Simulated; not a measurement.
A self-consistent single point of KMgF₃ (P1, 5 atoms in the cell) with the unnamed code.

Computed with HSE06, PAW files made with PBE (plane waves; the unnamed code).

```xyz
5
Lattice="3.9785 0.0000 0.0000 0.0000 3.9785 0.0000 0.0000 0.0000 3.9785" Properties=species:S:1:pos:R:3 pbc="T T T"
K      1.9802     1.9990     1.9678
Mg     0.0135     0.0131     0.0235
F     -0.0289     2.0640     0.0276
F      1.9697    -0.0132    -0.0382
F      0.0439    -0.0844     1.9978
```

Reference input (self-consistent single point, DFT, HSE06, plane waves, PAW files made with PBE): basis.ecutwfc = 420 eV; kpoints.mp_grid.grid = 4 4 4; hamiltonian.xc = hse06; hamiltonian.pseudopotentials = {kind: paw} (the program's default PAW files); scf.occupations.method = fixed. This run's input differs from it in these lines:

Unnamed-code input:
```diff
@@ -15,3 +15,3 @@
 kpoints:
-  mp_grid: { grid: [4, 4, 4] }
+  mp_grid: { grid: [4, 4, 4], shift: [0.5, 0.5, 0.5] }
 hamiltonian:
```

Output, abridged:

```
   [... inner SCF lines left out ...]
SCF 1 stopped early in 4 iterations: F = -5894.630486 eV  dr2 = 5.56e-3
Functional: x = pbe(κ = 0.804, μ = 0.2195149727645171) + 0.25 (exact − pbe) at short range (hse, ω = 0.20786987370883472 Å⁻¹), c = pbe(β = 0.06672455060314922); HSE06 as pw.x's `hse` composes it (authors' and Libxc's form: `xc: wpbeh`)
Exchange kernel: α = 0.2500, screened, ω = 0.2079 Å⁻¹, Wigner–Seitz truncation, v(0) = 1034.3154 eV·Å³, q-mesh 4×4×4, nearest image of the exchange supercell L = 15.91 Å, pair-density grid 20×20×20, without the augmentation charges, whose exchange [...]
SCF 2 stopped early in 5 iterations: F = -5895.479010 eV  dr2 = 1.64e-6
hybrid outer 1: dexx = +9.495e-3 eV, tail = 5.03e-5 eV
Exchange kernel: α = 0.2500, screened, ω = 0.2079 Å⁻¹, Wigner–Seitz truncation, v(0) = 1034.3154 eV·Å³, q-mesh 4×4×4, nearest image of the exchange supercell L = 15.91 Å, pair-density grid 20×20×20, without the augmentation charges, whose exchange [...]
SCF 3 converged in 5 iterations: F = -5895.479180 eV  dr2 = 6.58e-10
hybrid outer 2: dexx = +5.009e-7 eV, tail = 2.54e-8 eV, Δε = 3.13e-3 eV (about 1.06e-4 eV left of the loop's levels), ΔF = 5.74e-3 eV/Å (tail 9.28e-4)
hybrid SCF converged: 2 outer / 10 inner (+4 warm-up), last move |dexx| = 5.01e-7 eV, tail = 2.54e-8 eV
Stability not checked (fock_operator)
Free energy (F): -5895.479180 eV
Frozen-core exchange: fock
Internal energy: -5895.479180 eV  (E = F + TS)
E sigma→0 (E₀):  -5895.479180 eV
Fermi energy:    1.086379 eV
--- Forces (eV/Å), atoms counted from 1 ---
  atom   1  K      0.03966080    -0.01406848     0.08148351
  atom   2  Mg    -0.23968356     0.26751800    -0.20027771
  atom   3  F      0.03136718    -0.97053340    -0.03673292
  atom   4  F      0.32787788     0.26246256     0.13881490
  atom   5  F     -0.15921865     0.45429062     0.01664031
--- Stress (GPa, compression-positive) ---
        1.916896       0.023528       0.021962
        0.023528       2.123952       0.045546
        0.021962       0.045546       1.856058
  P = ⅓ Tr σ = 1.9656 GPa (19.656 kbar)
  The stress holds the Pulay correction. Without it, at fixed plane waves, as pw.x and ABINIT print it: P = 1.8435 GPa
```

The run converged, with 14 iterations in all over 3 SCF loops. Against the reference run the free energy is nearly the same (within 1 meV/atom), the pressure stays at 1.97 GPa, the largest force stays at 0.972 eV/Å and the gap on the mesh goes from 9.560 to 10.45 eV.

The starting cell comes from a database of computed structures (which also holds hypothetical and non-ambient phases and stackings), without a prior relaxation at this level. Its atoms were displaced at random from the sites of space group no. 221. The unnamed code's pressure includes its estimate of the finite-basis (Pulay) stress. Another mesh or the band path of this cell gives a smaller gap, so this value is not converged in the mesh.

Cost on one core of a shared machine: roughly 60 s.
